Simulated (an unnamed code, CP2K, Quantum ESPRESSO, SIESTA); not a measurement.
One structure in several programs: Sc (P1, 4 atoms in the cell)

Self-consistent single point, at a second geometry (atoms moved at random). First geometry:

```
Sc
1.0
    3.22198     0.00000     0.00000
   -1.61099     2.79031     0.00000
    0.00000     0.00000    10.36672
Sc
4
Direct
  0.00000   0.00000   0.00000
  0.00000   0.00000   0.50000
  0.33333   0.66667   0.25000
  0.66667   0.33333   0.75000
```

Second geometry:
```xyz
4
Lattice="3.2220 0.0000 0.0000 -1.6110 2.7903 0.0000 0.0000 0.0000 10.3667" Properties=species:S:1:pos:R:3 pbc="T T T"
Sc    -0.0173     0.0353     0.0202
Sc     0.0223     0.0604     5.1801
Sc     0.0014     1.8376     2.5807
Sc     1.6046     0.8570     7.7691
```

Shared settings, as the unnamed code writes them: kpoints.mp_grid.grid = 8 8 3; scf.occupations.method = fermi_dirac; scf.occupations.width = 0.0073 Ry. Potentials and cutoffs stand in the table.

```csv
code,model,ΔF from the first geometry (meV/atom),pressure (GPa),largest force (eV/Å),cutoff
unnamed code,"PBE, default PAW files",3.7,3.36,0.158,30.9 Ry
Quantum ESPRESSO,"PBE, SSSP 1.1.2 efficiency (PBE) pseudopotentials",3.7,3.47,0.158,60 Ry
SIESTA,"GGA PBE, numerical atomic orbitals DZP, PseudoDojo PBE standard norm-conserving potentials (rewritten from UPF to PSML)",3.5,1.78,0.154,grid 300 Ry
CP2K,"PBE, GPW, DZVP-MOLOPT-SR-GTH basis, GTH-PBE potentials (GTH_POTENTIALS)",3.5,3.63,0.153,grid 600 Ry
```

Size of the force on each atom (eV/Å): Sizes of forces hide their directions.

```tsv
code	Sc1	Sc2	Sc3	Sc4
unnamed code	0.158	0.139	0.126	0.156
Quantum ESPRESSO	0.158	0.139	0.126	0.156
SIESTA	0.154	0.136	0.123	0.152
CP2K	0.153	0.131	0.122	0.149
```

The spread over the programs that give each value: ΔF from the first geometry within 0.2 meV/atom; pressure within 1.85 GPa; largest force within 0.005 eV/Å.

SIESTA and CP2K use small atom-centred bases, whose incompleteness enters pressures, forces and empty levels differently from a plane-wave cutoff. The unnamed code's pressure is given at a fixed set of plane waves, as the other plane-wave codes print theirs. In the pressure, SIESTA (by 1.63) lies more than 1 GPa from the median of the plane-wave programs.

The starting cell was generated: these elements placed on a structure prototype, without a prior relaxation; it need not be a known phase or ordering of this composition. Its lattice was rescaled by a random factor within 2.5 % of one. For this run, on top of that: atoms moved at random.

Left out of this page: FLEUR (stopped by limits of time or memory).

Keys are those of the unnamed code.
